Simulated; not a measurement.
Structure of amorphous Ge₂₈Sb₂₈Te₇₀ (periodic cell): The frame is taken from the quench, at a set temperature of 300 K (mean kinetic temperature of the stretch 296 K), run with the CHGNet potential and a short-range wall. The volume is set by the preparation, not predicted. It is a model cell: composition and starting density were chosen by hand, and all elements were melted together. Levels lie close to the Fermi energy in this frame, and no moments were tried. The stretch lasted under a few ps.

```yaml
crystal:
  lattice:
    - [15.98781, 0.00000, 0.00000]
    - [0.00000, 15.98781, 0.00000]
    - [0.00000, 0.00000, 15.98781]
  atoms:
    - { symbol: Ge, position: [0.46365, 0.33215, 0.25891] }
    - { symbol: Ge, position: [0.25503, 0.15978, 0.13941] }
    - { symbol: Ge, position: [0.14889, 0.99982, 0.57398] }
    - { symbol: Ge, position: [0.79867, 0.38880, 0.90320] }
    - { symbol: Ge, position: [0.25552, 0.71086, 0.61022] }
    - { symbol: Ge, position: [0.63882, 0.29395, 0.08420] }
    - { symbol: Ge, position: [0.70979, 0.99253, 0.98786] }
    - { symbol: Ge, position: [0.59982, 0.11383, 0.35372] }
    - { symbol: Ge, position: [0.61623, 0.06595, 0.50975] }
    - { symbol: Ge, position: [0.77709, 0.89598, 0.68139] }
    - { symbol: Ge, position: [0.72539, 0.68592, 0.54379] }
    - { symbol: Ge, position: [0.56470, 0.47240, 0.78801] }
    - { symbol: Ge, position: [0.73645, 0.81364, 0.08313] }
    - { symbol: Ge, position: [0.58664, 0.74762, 0.33292] }
    - { symbol: Ge, position: [0.12863, 0.03103, 0.97151] }
    - { symbol: Ge, position: [0.07189, 0.52799, 0.50838] }
    - { symbol: Ge, position: [0.59109, 0.08122, 0.73135] }
    - { symbol: Ge, position: [0.54125, 0.86108, 0.61059] }
    - { symbol: Ge, position: [0.27566, 0.48687, 0.59160] }
    - { symbol: Ge, position: [0.30869, 0.92079, 0.87845] }
    - { symbol: Ge, position: [0.75718, 0.06886, 0.30642] }
    - { symbol: Ge, position: [0.26637, 0.68183, 0.10855] }
    - { symbol: Ge, position: [0.15164, 0.27838, 0.54428] }
    - { symbol: Ge, position: [0.31594, 0.55523, 0.73458] }
    - { symbol: Ge, position: [0.43401, 0.30862, 0.69013] }
    - { symbol: Ge, position: [0.01032, 0.34872, 0.07609] }
    - { symbol: Ge, position: [0.82903, 0.94481, 0.41595] }
    - { symbol: Ge, position: [0.48218, 0.70307, 0.78469] }
    - { symbol: Sb, position: [0.38266, 0.02618, 0.44332] }
    - { symbol: Sb, position: [0.82471, 0.72381, 0.35615] }
    - { symbol: Sb, position: [0.17538, 0.88382, 0.19647] }
    - { symbol: Sb, position: [0.96764, 0.82089, 0.21298] }
    - { symbol: Sb, position: [0.98584, 0.82077, 0.56504] }
    - { symbol: Sb, position: [0.29397, 0.37616, 0.15722] }
    - { symbol: Sb, position: [0.42446, 0.86738, 0.19463] }
    - { symbol: Sb, position: [0.13318, 0.09006, 0.76765] }
    - { symbol: Sb, position: [0.50488, 0.11460, 0.11248] }
    - { symbol: Sb, position: [0.74029, 0.58137, 0.22626] }
    - { symbol: Sb, position: [0.03185, 0.84719, 0.86986] }
    - { symbol: Sb, position: [0.24107, 0.46569, 0.97053] }
    - { symbol: Sb, position: [0.51349, 0.87670, 0.93053] }
    - { symbol: Sb, position: [0.50062, 0.20495, 0.82683] }
    - { symbol: Sb, position: [0.81821, 0.20369, 0.44641] }
    - { symbol: Sb, position: [0.03510, 0.26589, 0.30230] }
    - { symbol: Sb, position: [0.18490, 0.42220, 0.73453] }
    - { symbol: Sb, position: [0.73449, 0.18834, 0.76839] }
    - { symbol: Sb, position: [0.94843, 0.11246, 0.99264] }
    - { symbol: Sb, position: [0.92274, 0.61088, 0.81839] }
    - { symbol: Sb, position: [0.87050, 0.39431, 0.53668] }
    - { symbol: Sb, position: [0.89140, 0.67147, 0.61848] }
    - { symbol: Sb, position: [0.10642, 0.61652, 0.89002] }
    - { symbol: Sb, position: [0.41610, 0.60928, 0.24859] }
    - { symbol: Sb, position: [0.12225, 0.24508, 0.99234] }
    - { symbol: Sb, position: [0.45354, 0.49818, 0.49100] }
    - { symbol: Sb, position: [0.67404, 0.52903, 0.00751] }
    - { symbol: Sb, position: [0.68781, 0.34004, 0.29508] }
    - { symbol: Te, position: [0.35431, 0.46542, 0.34506] }
    - { symbol: Te, position: [0.43507, 0.86534, 0.76522] }
    - { symbol: Te, position: [0.37415, 0.53776, 0.08066] }
    - { symbol: Te, position: [0.88202, 0.78191, 0.78352] }
    - { symbol: Te, position: [0.90461, 0.63567, 0.21089] }
    - { symbol: Te, position: [0.16904, 0.87047, 0.99999] }
    - { symbol: Te, position: [0.34823, 0.02292, 0.14604] }
    - { symbol: Te, position: [0.23740, 0.61508, 0.47315] }
    - { symbol: Te, position: [0.16908, 0.70929, 0.24954] }
    - { symbol: Te, position: [0.18876, 0.84162, 0.50916] }
    - { symbol: Te, position: [0.38348, 0.77606, 0.03254] }
    - { symbol: Te, position: [0.94791, 0.04060, 0.83018] }
    - { symbol: Te, position: [0.49282, 0.07927, 0.93744] }
    - { symbol: Te, position: [0.58614, 0.90841, 0.10235] }
    - { symbol: Te, position: [0.52496, 0.58926, 0.90322] }
    - { symbol: Te, position: [0.38595, 0.42725, 0.82282] }
    - { symbol: Te, position: [0.95093, 0.24076, 0.57480] }
    - { symbol: Te, position: [0.82162, 0.33687, 0.73998] }
    - { symbol: Te, position: [0.63346, 0.32900, 0.45716] }
    - { symbol: Te, position: [0.23511, 0.24216, 0.28210] }
    - { symbol: Te, position: [0.28157, 0.29562, 0.95450] }
    - { symbol: Te, position: [0.83283, 0.59579, 0.01565] }
    - { symbol: Te, position: [0.24093, 0.96259, 0.32757] }
    - { symbol: Te, position: [0.43711, 0.17208, 0.32597] }
    - { symbol: Te, position: [0.52883, 0.95824, 0.36779] }
    - { symbol: Te, position: [0.58781, 0.62729, 0.45550] }
    - { symbol: Te, position: [0.15593, 0.90459, 0.75057] }
    - { symbol: Te, position: [0.10440, 0.42567, 0.18267] }
    - { symbol: Te, position: [0.68344, 0.96637, 0.81149] }
    - { symbol: Te, position: [0.05506, 0.39642, 0.91346] }
    - { symbol: Te, position: [0.65903, 0.77238, 0.93589] }
    - { symbol: Te, position: [0.35629, 0.31273, 0.53397] }
    - { symbol: Te, position: [0.10629, 0.07570, 0.14039] }
    - { symbol: Te, position: [0.73806, 0.54798, 0.83535] }
    - { symbol: Te, position: [0.87611, 0.35083, 0.33204] }
    - { symbol: Te, position: [0.85495, 0.93984, 0.03582] }
    - { symbol: Te, position: [0.98851, 0.90116, 0.37558] }
    - { symbol: Te, position: [0.77027, 0.15874, 0.93778] }
    - { symbol: Te, position: [0.92679, 0.97295, 0.62585] }
    - { symbol: Te, position: [0.58854, 0.46996, 0.23340] }
    - { symbol: Te, position: [0.76674, 0.88507, 0.26469] }
    - { symbol: Te, position: [0.27086, 0.67475, 0.83327] }
    - { symbol: Te, position: [0.11489, 0.65522, 0.70418] }
    - { symbol: Te, position: [0.67418, 0.11258, 0.16105] }
    - { symbol: Te, position: [0.60010, 0.69849, 0.17171] }
    - { symbol: Te, position: [0.02411, 0.42631, 0.65057] }
    - { symbol: Te, position: [0.29093, 0.07281, 0.88368] }
    - { symbol: Te, position: [0.39447, 0.76110, 0.33896] }
    - { symbol: Te, position: [0.57700, 0.37077, 0.62672] }
    - { symbol: Te, position: [0.76904, 0.53753, 0.61038] }
    - { symbol: Te, position: [0.99115, 0.66659, 0.45465] }
    - { symbol: Te, position: [0.08045, 0.42286, 0.39533] }
    - { symbol: Te, position: [0.12594, 0.58153, 0.05877] }
    - { symbol: Te, position: [0.64921, 0.75112, 0.71270] }
    - { symbol: Te, position: [0.48891, 0.14473, 0.61415] }
    - { symbol: Te, position: [0.42581, 0.73135, 0.58692] }
    - { symbol: Te, position: [0.21996, 0.24865, 0.70339] }
    - { symbol: Te, position: [0.49681, 0.56126, 0.65640] }
    - { symbol: Te, position: [0.46545, 0.30519, 0.09402] }
    - { symbol: Te, position: [0.93938, 0.11676, 0.32521] }
    - { symbol: Te, position: [0.92575, 0.23068, 0.14908] }
    - { symbol: Te, position: [0.73735, 0.13787, 0.59239] }
    - { symbol: Te, position: [0.99153, 0.79317, 0.02767] }
    - { symbol: Te, position: [0.00627, 0.21577, 0.81307] }
    - { symbol: Te, position: [0.80346, 0.55582, 0.40029] }
    - { symbol: Te, position: [0.78056, 0.38028, 0.06882] }
    - { symbol: Te, position: [0.14209, 0.13286, 0.45838] }
    - { symbol: Te, position: [0.69218, 0.90110, 0.51070] }
    - { symbol: Te, position: [0.60648, 0.32481, 0.89700] }
    - { symbol: Te, position: [0.30334, 0.00610, 0.61341] }
```

All values below come from PBE, scalar-relativistic without spin-orbit coupling, PAW (unnamed code default set, large-core Te) (plane waves to 420 eV). Sampling: the zone centre alone; Fermi-Dirac width 0.05 eV; no spin polarisation. One k-point is coarse where levels lie close to the Fermi energy, as here: forces can move by some tenths of an eV/Å on a denser mesh.

Task: What static pressure (without the ions' kinetic part) does the frame have on this sampling and cutoff?

Result: 1.93 GPa

Task: What forces act on the atoms?

Result: 
| atom | Fx | Fy | Fz |
|---|---|---|---|
| Ge1 | 0.17 | 0.49 | 0.60 |
| Ge2 | -0.51 | 0.48 | -0.27 |
| Ge3 | -0.91 | -0.04 | 0.16 |
| Ge4 | -0.22 | 0.31 | -1.00 |
| Ge5 | -0.54 | 0.44 | -0.09 |
| Ge6 | 0.34 | -0.81 | -0.11 |
| Ge7 | -0.74 | 0.67 | -0.40 |
| Ge8 | -0.03 | 0.23 | 0.09 |
| Ge9 | -0.49 | 0.07 | -0.07 |
| Ge10 | -0.22 | -0.43 | -0.56 |
| Ge11 | -0.29 | 0.58 | 0.21 |
| Ge12 | 0.27 | -0.44 | 0.13 |
| Ge13 | -0.41 | -0.49 | 0.26 |
| Ge14 | -0.25 | 0.63 | 0.30 |
| Ge15 | -0.04 | 0.23 | 0.15 |
| Ge16 | 0.21 | 0.72 | 1.38 |
| Ge17 | -0.15 | 1.02 | -0.04 |
| Ge18 | 0.21 | -0.50 | 0.65 |
| Ge19 | 0.26 | -0.34 | -0.43 |
| Ge20 | -0.62 | -2.34 | -0.10 |
| Ge21 | 0.40 | -0.21 | 0.23 |
| Ge22 | -0.63 | -0.77 | 0.26 |
| Ge23 | 0.03 | 0.30 | -0.12 |
| Ge24 | 0.87 | -0.25 | -0.47 |
| Ge25 | -0.40 | -0.10 | -0.48 |
| Ge26 | 0.14 | 0.39 | -0.69 |
| Ge27 | 0.04 | 0.73 | -0.41 |
| Ge28 | 0.08 | -0.66 | -0.59 |
| Sb29 | -0.53 | 0.57 | -0.11 |
| Sb30 | 0.13 | 0.06 | 0.04 |
| Sb31 | -0.86 | -0.71 | -0.83 |
| Sb32 | 0.08 | 0.18 | 0.21 |
| Sb33 | 1.11 | 0.33 | -0.35 |
| Sb34 | 0.07 | 0.10 | 0.31 |
| Sb35 | 0.36 | -0.33 | -0.25 |
| Sb36 | 0.01 | -0.16 | -0.08 |
| Sb37 | -0.80 | 0.20 | 0.21 |
| Sb38 | -0.93 | -0.09 | 0.12 |
| Sb39 | 0.08 | 0.62 | -0.95 |
| Sb40 | -0.12 | 0.75 | -0.50 |
| Sb41 | 0.13 | -0.08 | 0.59 |
| Sb42 | -0.15 | 0.24 | -0.70 |
| Sb43 | 0.34 | 0.13 | -0.59 |
| Sb44 | 0.56 | -0.11 | -0.43 |
| Sb45 | -0.31 | -0.10 | 0.16 |
| Sb46 | -0.10 | -0.15 | -0.24 |
| Sb47 | -0.27 | 0.10 | 0.21 |
| Sb48 | -0.27 | -0.05 | 0.20 |
| Sb49 | 0.05 | 0.06 | -0.38 |
| Sb50 | 0.69 | -0.07 | 0.34 |
| Sb51 | -0.54 | 0.29 | -0.80 |
| Sb52 | 0.56 | -0.44 | 0.19 |
| Sb53 | -0.73 | -0.72 | 0.12 |
| Sb54 | -0.06 | -0.93 | 0.03 |
| Sb55 | -0.41 | -0.39 | 0.34 |
| Sb56 | 0.45 | -0.63 | -0.75 |
| Te57 | -0.38 | -0.07 | -0.73 |
| Te58 | -0.34 | 0.75 | -0.51 |
| Te59 | -0.18 | -0.08 | -0.25 |
| Te60 | -0.12 | -0.12 | 0.35 |
| Te61 | 0.78 | 0.54 | -0.30 |
| Te62 | 0.58 | -0.48 | -0.22 |
| Te63 | -0.12 | -0.41 | -0.07 |
| Te64 | -0.31 | -0.31 | -0.04 |
| Te65 | -0.06 | 0.14 | 0.04 |
| Te66 | -0.61 | -0.20 | -0.10 |
| Te67 | 0.50 | 0.48 | -0.35 |
| Te68 | 0.09 | -0.69 | -0.96 |
| Te69 | 0.10 | -0.92 | 0.69 |
| Te70 | 0.19 | 0.75 | 0.28 |
| Te71 | -0.50 | 0.37 | 0.74 |
| Te72 | 0.25 | 0.08 | -0.23 |
| Te73 | 0.19 | -0.28 | -0.40 |
| Te74 | 0.33 | 0.09 | -0.49 |
| Te75 | -0.10 | -0.33 | -0.10 |
| Te76 | 0.19 | -0.12 | 0.26 |
| Te77 | 0.72 | -0.66 | 0.11 |
| Te78 | 1.03 | 1.06 | 0.13 |
| Te79 | 0.56 | 0.76 | 1.57 |
| Te80 | 0.18 | 0.08 | 0.09 |
| Te81 | -0.06 | -0.72 | -0.36 |
| Te82 | -0.17 | -0.19 | -0.45 |
| Te83 | 0.95 | -0.18 | -0.29 |
| Te84 | 0.05 | -0.03 | 0.68 |
| Te85 | -0.08 | -0.25 | 0.38 |
| Te86 | -0.08 | 0.31 | -0.32 |
| Te87 | 0.35 | -0.40 | -0.21 |
| Te88 | -0.28 | 0.72 | -0.02 |
| Te89 | 0.09 | 0.00 | -0.06 |
| Te90 | 0.14 | -0.71 | -0.69 |
| Te91 | -0.41 | 0.61 | 0.40 |
| Te92 | 0.81 | 0.06 | 0.02 |
| Te93 | 0.48 | -0.29 | 0.47 |
| Te94 | 0.30 | 0.11 | 1.22 |
| Te95 | -0.09 | 0.43 | 0.08 |
| Te96 | -0.43 | 0.15 | -0.08 |
| Te97 | 0.04 | 0.25 | 0.05 |
| Te98 | 0.56 | 0.68 | 0.56 |
| Te99 | -0.50 | -0.10 | -0.41 |
| Te100 | 1.09 | 0.51 | 0.05 |
| Te101 | 0.11 | -0.23 | -0.27 |
| Te102 | -0.23 | 0.40 | 0.03 |
| Te103 | -0.59 | 2.35 | -0.03 |
| Te104 | 0.22 | -0.19 | 0.55 |
| Te105 | 0.11 | 0.72 | 0.59 |
| Te106 | -0.44 | -0.42 | 0.69 |
| Te107 | -0.16 | -0.33 | -0.24 |
| Te108 | 0.33 | -0.57 | -0.79 |
| Te109 | -0.03 | 0.37 | 0.94 |
| Te110 | -0.25 | 0.20 | -1.03 |
| Te111 | -0.26 | -0.53 | -0.56 |
| Te112 | 0.26 | -0.09 | -0.52 |
| Te113 | 0.29 | 0.08 | -0.12 |
| Te114 | 0.02 | 0.67 | 0.58 |
| Te115 | -0.46 | -0.12 | -0.34 |
| Te116 | -0.62 | -0.80 | 0.18 |
| Te117 | -0.50 | -0.33 | 0.58 |
| Te118 | 0.52 | -0.30 | 0.42 |
| Te119 | -0.39 | -0.74 | 1.16 |
| Te120 | -0.33 | 0.27 | 0.18 |
| Te121 | -0.31 | -0.77 | 0.21 |
| Te122 | 0.15 | 0.18 | 1.12 |
| Te123 | 0.01 | -0.13 | -0.13 |
| Te124 | -0.25 | -0.18 | 0.60 |
| Te125 | 0.80 | 0.47 | 0.54 |
| Te126 | 1.16 | 0.08 | 0.44 |
(forces in eV/Å)
